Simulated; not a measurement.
**SiS2: biaxial strain +3.54 %, plane normal [001], relaxed out of plane**

The parent structure is SiS2 (space group Ibam, No. 72; a = 5.803 Å, b = 9.892 Å, c = 5.546 Å; made of chains). Axes: x, y, z lie along a, b, c of the conventional cell.

The change: biaxial strain +3.54 %, plane normal [001], relaxed out of plane (Cartesian); in-plane vectors clamped, the third vector and the atoms free.

All numbers come from r2SCAN, PAW, 500 eV (no spin-orbit coupling). Settings: 8×8×8 k-points, 0.05 eV Fermi–Dirac smearing.

- Volume per atom = 28.43 Å³ (base 26.53 Å³)
- Space group = Ibam (No. 72) (base Ibam (No. 72))
- Shortest interatomic distance = 2.134 Å (base 2.134 Å)
- Energy relative to the base (free energy F) = +1.9 meV/atom
- Pressure (mean of the normal stresses, compression positive) = -0.18 GPa (base 0.00 GPa)
- Band gap = 3.40 eV (base 3.31 eV)
- Gap character = indirect, Σ₀–Γ (22 % along) → G₀–X (25 % along) (base indirect, Σ₀–Γ (22 % along) → k = (3/8, 3/8, -3/8) in the run's primitive reciprocal basis)
- Smallest direct gap = 3.72 eV (base 3.61 eV)
- Width of the top valence band = 0.84 eV (base 0.83 eV)
- Out-of-plane strain = -0.04 %
- Ratio −ε⊥/ε∥ = 0.01
- Mean in-plane stress (compression positive) = -0.3 GPa

A biaxial case was relaxed in a doubled cell and then solved in the primitive one. No phonon test of stability was made. No dispersion term is included, though the crystal is made of layers, chains or molecules, so its spacings can come out too wide.
